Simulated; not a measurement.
A working input for K₂CuBiCl₆ (Fm-3m, 10 atoms in the cell) (DFT, PBEsol, plane waves, default PAW files made with PBE):

Input:
```yaml
# K2CuBiCl6
crystal:
  lattice:
    - [0.00000000, 5.23310500, 5.23310500]
    - [5.23310500, 0.00000000, 5.23310500]
    - [5.23310500, 5.23310500, 0.00000000]
  atoms:
    - { symbol: K, position_ang: [7.84965750, 7.84965750, 7.84965750] }
    - { symbol: K, position_ang: [2.61655250, 2.61655250, 2.61655250] }
    - { symbol: Cu, position_ang: [5.23310500, 5.23310500, 5.23310500] }
    - { symbol: Bi, position_ang: [0.00000000, 0.00000000, 0.00000000] }
    - { symbol: Cl, position_ang: [2.72728500, 5.23310500, 5.23310500] }
    - { symbol: Cl, position_ang: [7.73892500, 5.23310500, 5.23310500] }
    - { symbol: Cl, position_ang: [5.23310500, 2.72728500, 5.23310500] }
    - { symbol: Cl, position_ang: [5.23310500, 7.73892500, 5.23310500] }
    - { symbol: Cl, position_ang: [5.23310500, 5.23310500, 2.72728500] }
    - { symbol: Cl, position_ang: [5.23310500, 5.23310500, 7.73892500] }
basis:
  ecutwfc: 30.9 Ry
kpoints:
  mp_grid: { grid: [5, 5, 5] }
hamiltonian:
  xc: pbesol
  pseudopotentials: { kind: paw }
scf:
  occupations: { method: fixed }
output:
  forces: true
  eigenvalues: true
  stress: true
```

The run converged in 9 iterations: free energy E − TS (on the zero of these files) -28239.9831 eV; top of the valence band (on the code's own zero) 4.29 eV; gap on the k-point mesh 1.07 eV; pressure -1.76 GPa; largest force (vector length) 0.078 eV/Å. Each of these slips is then made, one at a time:

(1) The atoms keep their fractional coordinates here, so their positions in Å shrink with the cell (those lines are not shown).
```diff
-    - [0.00000000, 5.23310500, 5.23310500]
-    - [5.23310500, 0.00000000, 5.23310500]
-    - [5.23310500, 5.23310500, 0.00000000]
+    - [0.00000000, 2.76924000, 2.76924000]
+    - [2.76924000, 0.00000000, 2.76924000]
+    - [2.76924000, 2.76924000, 0.00000000]
```

(2)
```diff
+  max_iter: 40
+  convergence: { dr2_threshold: 1.0e-22 eV }
```

(3)
```diff
+  max_iter: 4
```

Problem. Predict the outcome of each change.

Solution. 
(1) Cell lengths in the wrong unit (bohr against Å). The run ended without a result after 11 iterations.
```
refused after 11 iterations: one_centre_occupation = 2.07e0 (threshold 2.00e0); read on the Cu atom at site 2 (counted from 0), in its partial waves of l = 1. The loop had accepted its state. The figure is how many electrons the atom's PAW partial-wave expansion lays in one spin orbital inside its sphere. Of a state that the partial waves describe, [...]
```

(2) A threshold far tighter than needed, beside a limit on iterations. The run converged in 22 iterations, and against the sound input the free energy stays essentially unchanged (within 1 meV/atom), the pressure stays at -1.76 GPa, the largest force stays at 0.078 eV/Å and the gap on the mesh stays at 1.073 eV. It cost iterations: the sound input took 9.

(3) An iteration limit that is too low. The run ended unconverged after 4 iterations.
```
did not converge after 4 iterations: dr2 = 9.00e-4 (threshold 1.00e-7), under the density mixer `msr1`, which `scf.mixing.algorithm: auto` chose by the deck's other keys (type `scf.mixing.algorithm: msr1` to keep it); at k-index 2, counted from 0 in this SCF's own list of k-points, the highest band that the last eigensolve's fill by count filled, 3 [...]
```

The starting cell comes from a database of computed structures (which also holds hypothetical and non-ambient phases and stackings), without a prior relaxation at this level. Spin-orbit coupling is off. The program's pressure includes its estimate of the finite-basis (Pulay) stress.

Left out of this page: 1 run of the series stopped by limits of time or memory; 3 runs of the series outside the window shown, repeating another row's setting, or not comparable.
